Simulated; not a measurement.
Starting geometry of a relaxation of a model of amorphous Ge20S40Sb4, as a machine-learned potential (CHGNet) left it. It is a model cell: composition and starting density were chosen by hand, and all elements were melted together.

```xyz
64
Lattice="12.1095 0.0000 0.0000 0.0000 12.1095 0.0000 0.0000 0.0000 12.1095" Properties=species:S:1:pos:R:3 pbc="T T T"
Ge    11.4954     0.7695     3.2758
Ge     0.9254     3.6980    10.1390
Ge     3.0652     2.8230     8.2495
Ge     7.1404     3.6605     0.1264
Ge    10.4421     8.6504     8.0960
Ge     4.2460     5.5874     5.6343
Ge     5.4510     8.3479    11.8422
Ge     8.8159     9.0419    11.6425
Ge    10.8616     4.7035     3.4442
Ge     5.0686     2.0196     5.9927
Ge    10.9179    11.3418     5.7350
Ge     4.7601    10.9464     7.4918
Ge     5.2726     8.4791     5.0353
Ge     1.1871    10.4974     8.0918
Ge     6.3496     1.3218     9.5338
Ge    11.0910     8.4663     2.4982
Ge     1.1127     2.5261     1.4055
Ge     4.2356     3.2192     2.7582
Ge     0.7107     8.5626    10.9563
Ge     6.6114     9.6196     2.0129
S      4.8470    10.2698     0.7612
S      5.4375     3.0825     8.1268
S      0.9953     9.1307     1.2769
S     10.2741     4.1567     1.1397
S      1.3375     4.5124     0.1582
S      2.0234     1.7621     9.9481
S      5.1611     4.5618     1.0301
S      2.7298    11.1245     6.5891
S      8.4381     1.1570     8.7186
S      9.4100     6.6839     8.1185
S      6.0062     2.7564     4.0694
S      9.5878     9.6052     6.2534
S      8.4485    10.6061     1.0721
S      4.9526    11.7050     9.6089
S      0.5167     8.3557     7.6708
S      7.0984     8.5173    10.2948
S     11.7086    12.0789     7.7039
S      5.2045     8.7444     7.2884
S      0.4956     2.7911     3.6369
S      3.1010     4.9253     3.6670
S      2.0967     4.8921     8.5521
S      6.6368    10.0387     4.1899
S      6.1994     6.4390     4.7723
S      3.1787     1.6613     1.5231
S      7.3832     4.7880    10.3390
S      8.3606     4.0641     1.9757
S      1.8267    10.4329    10.2164
S      2.8342     2.2210     6.1140
S      0.1973     6.5473     3.2392
S     11.6281     0.9270     0.9885
S     10.9265     3.5422     9.2918
S      3.1289     8.6157     4.3475
S      9.6602     0.7321     4.5159
S     10.4541     9.7239    10.1687
S      6.2239     0.1730     6.3910
S      9.8696     7.4441     0.7339
S      0.4394    11.1204     4.1622
S      3.5314     7.3182    11.1160
S      6.7730     1.4932    11.8182
S      6.5045     7.4203     1.4880
Sb     9.7127     5.7791    10.3969
Sb     9.6890     1.8245    10.6983
Sb     2.7330     7.4757     2.2105
Sb     3.8564     4.8585    10.9848
```

Level of theory: PBE-D3(BJ), scalar-relativistic without spin-orbit coupling (plane waves to 420 eV, PAW). Sampling: one k-point at (1/4, 1/4, 1/4); Fermi-Dirac width 0.05 eV; no spin polarisation. The cell may change its volume and shape.

Cut-offs for bonds: Ge-Ge 2.85 Å, Ge-S 2.76 Å, Ge-Sb 3.11 Å, S-S 2.39 Å, S-Sb 2.93 Å, Sb-Sb 3.34 Å.

Q: What does the relaxation do?

A: The energy falls by 104 meV/atom in 43 steps, and the largest force component goes from 0.84 to 0.022 eV/Å. Self-consistency was reached. The volume changes by -4.8 %, to 1690.3 Å³ (the energy change holds a step of up to some meV/atom where a fresh plane-wave basis is taken at the new cell). Stress components of up to 0.0 GPa stay. Mean coordination at one set of cut-offs (metal atoms count anions alone where O, N, F or Cl are present): Ge 3.75 to 3.75, S 2.20 to 2.15, Sb 2.75 to 3.25.

Q: Which 6 atoms move most, and how (Å, apart from the cell's own change and a common shift)?

A: 
```tsv
atom	dx	dy	dz
S31	-0.75	-1.32	-0.69
Ge4	1.06	-0.82	-0.45
S46	0.12	-1.15	-0.06
Ge17	-0.85	-0.16	-0.48
S32	-0.53	0.46	0.64
S25	-0.01	0.50	-0.76
```
